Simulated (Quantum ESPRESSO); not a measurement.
## σyy against uniaxial strain in fcc Pd (space group 225): C12 (Quantum ESPRESSO, PBE)

```
Pd
1.0
    0.00000     1.97356     1.97356
    1.94396     0.00000     1.97356
    1.94396     1.97356     0.00000
Pd
1
Direct
  0.00000   0.00000   0.00000
```

Level of theory: PBE, GBRV 1.5 ultrasoft (PBE) pseudopotentials (plane waves; Quantum ESPRESSO). Settings: ecutwfc = 52 Ry; ecutrho = 416 Ry; occupations = smearing; smearing = fd; degauss = 0.0036749 Ry; potentials = {Pd: pd_pbe_v1.4.uspp.F.UPF}; K_POINTS = automatic 38 38 38 0 0 0; conv_thr = 1e-10 Ry; mixing_beta = 0.3. The cell above is the first row's. The rows stretch one cube axis (x) by the strain ε and hold the other two. Stress is positive in tension. In all rows the k mesh is held.

```csv
ε (%),σyy (GPa)
-1.5,?
-1.0,-1.51
-0.5,-0.70
0.0,0.08
0.5,0.83
1.0,1.55
1.5,2.24
2.0,2.90
```

The 7 complete rows are fitted with a parabola, σyy against ε. Least squares gives σyy = 0.080 + 1.5300·ε - 0.0600·ε². Residuals (row less fit): 0.000, 0.000, 0.000, 0.000, 0.000, 0.000, 0.000; standard error 0.000 (degrees of freedom: 4). The slope at ε = 0, 1.5300 GPa per cent, gives C12 ≈ 100 × 1.5300 = 153 GPa, for the static lattice.

Problem. Estimate the missing σyy (ε = -1.5); what did the run itself give?

Solution. σyy = 0.080 + 1.5300 × (-1.5) - 0.0600 × (-1.5)² = -2.350 GPa. The calculation gives -2.35 GPa, which the fit meets to the printed digits. The row lies outside the fitted rows, so this is an extrapolation.

Carrying the step between the two nearest rows on in a straight line would have given -2.32, off by 0.03; series whose last step already gives the withheld value aren't shown. The reference cell has the volume at which an earlier scan in this program and functional put its minimum by a fit. The unstrained cell stands at a pressure of -0.08 GPa, and the constants belong to that pressure. Spin polarisation is off. Without a gap such slopes are sensitive to mesh and smearing. Cutoffs and mesh are single choices, not tested for convergence of this quantity. Series with a scatter that would blur these digits, or in which a gap closes, are not shown. Strain series were run only where this level's volume lies within 10 % of a first guess from the measured size.
